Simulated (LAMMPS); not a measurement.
Consider Ni (fcc), a cell 114 Å long along the (001) normal (6272 atoms) with 54 % of it melted and the whole then held at 1560 K and zero normal pressure in molecular dynamics.

Computed with classical MD, pair style adp, file Ni.adp; code LAMMPS.

Task: Predict the interface speed (growth positive), the direction.

Result: interface speed (growth positive): 82 ± 3 m/s; direction: the crystal grows.
